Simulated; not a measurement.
Consider this model of amorphous silicon nitride (Si$_{45}$N$_{60}$).

```xyz
105
Lattice="10.2655 0.0639 0.0021 0.0639 10.4090 -0.0211 0.0021 -0.0211 10.8601" Properties=species:S:1:pos:R:3 pbc="T T T"
Si     2.4940     0.2594     8.1203
Si     5.7981     7.8992     5.1753
Si     1.2763     3.4435     3.6140
Si     8.5964     3.6441     3.7067
Si     8.0281     5.8043     5.3840
Si     4.6302     2.7074     7.5299
Si     8.2403     5.3565     8.1284
Si     7.2882     3.0680     6.4945
Si    10.1936     2.6064     6.2015
Si     9.3103     0.2229     5.1875
Si     8.9058     9.4431     1.3777
Si     3.7881     2.8171    10.4517
Si     3.9783     9.8887    10.5236
Si     5.0935    10.0346     2.2735
Si     8.4734     1.2267    10.4878
Si     5.9415     0.3625     5.8801
Si     2.7867     5.4238    10.0500
Si     0.4405     8.9312     3.3662
Si     1.3527     8.5240     5.8445
Si     6.6194     3.0432     9.6876
Si     4.1344     8.7861     7.4241
Si     6.5990     7.9535     0.7180
Si     1.5730     7.6630    10.2934
Si     6.9723     1.8019     1.6866
Si     0.8683    10.1582     0.0325
Si    10.0049     5.9876    10.5981
Si     1.7073     6.3440     2.2815
Si     8.2546     4.0812     0.8420
Si     1.9567     3.3364     8.1456
Si     0.7065     5.2267     6.2952
Si     3.5682     3.9178     2.5661
Si     9.3246     3.1546     9.0386
Si     5.2179     4.7519     5.2601
Si     5.2256     5.8275     8.1091
Si     3.2266     8.7869     3.3157
Si     2.5895     1.1247     1.6595
Si     8.7277     8.5489     9.5283
Si     8.3807     8.7265     6.2706
Si     9.8250     0.3117     8.0784
Si     4.8484     6.9243     2.8849
Si     2.5557     6.4332     7.4243
Si     9.9803     1.3137     2.3413
Si     9.0021     6.5938     2.5181
Si     4.5398     1.9463     3.8181
Si     5.4057     5.2090     0.3352
N      1.9234     8.9465     4.2983
N      5.3487     9.2884     0.7323
N      6.8899     4.4708     5.5160
N     10.0716     2.9386     2.9603
N      6.8314     6.1980     8.0058
N      9.1720     2.8700    10.7716
N      9.4493     5.0251     9.3337
N      5.1105     6.3716     4.5477
N      2.3565     9.0900    10.8032
N      9.2304     5.5404     6.6220
N      1.6016     6.1464     0.4722
N      4.6369     3.7252     3.9541
N      6.8455     4.4036    10.7373
N      5.1139     8.6286     3.5026
N      2.1744     6.7000     9.0530
N      3.3738    10.1583     2.3538
N      2.4792     9.3012     6.9572
N      7.9781     8.0843     1.9725
N     10.1061     7.6313    10.1210
N      7.7079    10.2374     5.5451
N      4.5250     5.6704     9.7915
N      0.9881     1.1870     1.1178
N      9.9152     8.8786     5.3863
N     10.0911     0.2869     3.7039
N      5.0049     2.8629     9.2162
N      4.0679     9.9093     8.7905
N      4.6035     0.7771     4.9440
N      0.2944     3.0541     7.8144
N      5.4589     9.1344     6.3739
N      5.6099     1.2387     2.5459
N      3.5493     1.2242     0.1960
N      8.6270     2.6873     5.3396
N      0.8551     3.7244     5.2456
N      9.2156     9.9741    10.5537
N      8.6007     5.4341     3.7902
N      9.1522     5.5314     1.1585
N      2.9760     1.9648     7.6468
N     10.2552     0.8993     6.4660
N      7.2943     7.9650    10.0948
N      2.4225     3.7216     9.7937
N      7.7115     3.5873     8.1836
N      7.4500     7.4585     5.4891
N      7.5605     3.3215     2.3069
N      6.8196     1.6684    10.7917
N      5.7420     6.5071     1.4574
N      2.8363     2.3275     2.9534
N      0.3113     7.1091     2.9746
N      2.0844     4.7617     2.8631
N      1.0203     0.1987     9.0754
N      8.3917     0.7611     1.7540
N      3.1725     7.2219     2.5568
N      2.0765     4.8015     7.2857
N      8.7868     1.4179     8.8130
N      0.3028     9.2582     1.6386
N      8.9655     9.1286     7.8959
N      4.7335     4.3915     6.9569
N      4.1799     7.0415     7.3486
N      4.2383     3.9889     0.9743
N      1.4449     6.8434     6.1692
N      6.0415     1.8880     6.8064
```

These are PBE, scalar-relativistic without spin-orbit coupling (plane waves to 420 eV, PAW) values and carry that method's errors.

It comes from a melt-quench run on a machine-learned potential (CHGNet), relaxed afterwards by DFT. N atoms were pushed apart under 1.9 Å during the dynamics, to hinder bonds among them. The hot cell started wider than the set density and was brought back towards it in steps. It is the lowest in DFT energy of 2 quenches. It is a model cell: composition and starting density were chosen by hand, and all elements were melted together. No dispersion term was used. Its density started from a set value of 3.05 and ended at 3.01 g/cm³. The quench (nominally 300 K/ps over its main leg) was far faster than any real one, so the model tends to hold more defects than a real film. One small periodic cell is one sample of the glass; other quenches scatter about these values. Volume and shape were free in the relaxation.

Bonds are counted up to Si-Si 2.60 Å, Si-N 2.28 Å, N-N 1.70 Å. Two cations that share two anions don't count as bonded, nor two that share one unless they lie closer than Si-Si 2.38 Å.

### Question
Give the coordination numbers, mean bond lengths and angles.

### Answer

- Mean coordination of Si by anions = 4.09 (41 with 4, 4 with 5)
- Mean coordination of N = 3.07 (3 with 2, 50 with 3, 7 with 4)
- Mean Si-N bond = 1.778 Å (spread 0.079 Å, 184 counted)
- Bond angle at Si = mean 108.8°, spread 14.9°
- Bond angle at N = mean 115.5°, spread 15.9°

### Question
Which atoms depart from the most common coordination of their element?

### Answer
Si15 has 5 (N98 1.71 Å, N89 1.74 Å, N79 1.80 Å, N51 1.81 Å, N95 2.18 Å); Si18 has 5 (N46 1.75 Å, N99 1.76 Å, N69 1.82 Å, N92 1.87 Å, N68 2.17 Å); Si25 has 5 (N67 1.80 Å, N54 1.82 Å, N94 1.91 Å, N99 1.93 Å, N79 1.96 Å); Si32 has 5 (N73 1.74 Å, N51 1.76 Å, N98 1.83 Å, N86 1.88 Å, N52 1.90 Å); N50 has 2 (Si7 1.65 Å, Si34 1.65 Å); N56 has 4 (Si27 1.82 Å, Si23 1.86 Å, Si17 1.88 Å, Si26 2.01 Å); N59 has 4 (Si40 1.83 Å, Si14 1.87 Å, Si35 1.90 Å, Si2 1.95 Å); N68 has 4 (Si38 1.78 Å, Si19 1.79 Å, Si10 1.85 Å, Si18 2.17 Å); N72 has 2 (Si44 1.62 Å, Si16 1.68 Å); N79 has 4 (Si15 1.80 Å, Si11 1.80 Å, Si37 1.82 Å, Si25 1.96 Å); N84 has 2 (Si22 1.64 Å, Si37 1.65 Å); N86 has 4 (Si8 1.82 Å, Si7 1.85 Å, Si32 1.88 Å, Si20 1.94 Å); N91 has 4 (Si36 1.78 Å, Si31 1.79 Å, Si44 1.95 Å, Si3 2.03 Å); N95 has 4 (Si24 1.76 Å, Si42 1.78 Å, Si11 1.82 Å, Si15 2.18 Å).

### Question
List the pairs of like atoms that count as bonded by the rules above.

### Answer
There are none by these rules.
